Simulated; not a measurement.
Reference: ZnO (P6_3mc), PBE with spin-orbit coupling, rigid bands (plane waves, PAW); axes and stresses refer to this cell.

```
CELL_PARAMETERS angstrom
      3.22991     0.00000     0.00000
     -1.61495     2.79718     0.00000
      0.00000     0.00000     5.21468
ATOMIC_POSITIONS crystal
  Zn 0.33333 0.66667 0.99805
  Zn 0.66667 0.33333 0.49805
  O  0.33333 0.66667 0.37695
  O  0.66667 0.33333 0.87695
```

* **electron conductivity mass**: 0.167 mₑ
* **band gap**: 0.79 eV
* **hole mass along x**: 1.86 mₑ

Task: Change: biaxial stress in the c plane of 4.4 GPa (compression positive). What happens to electron conductivity mass, band gap, hole mass along x?

Result: electron conductivity mass moves little, to 0.166 mₑ; band gap shrinks to 0.76 eV; hole mass along x moves little, to 1.91 mₑ.

Masses are for dilute carriers at 300 K, harmonic means over directions unless an axis is named. Stresses and pressures are the targets of the relaxation.  The structure type is held under load, also where the real crystal would transform.
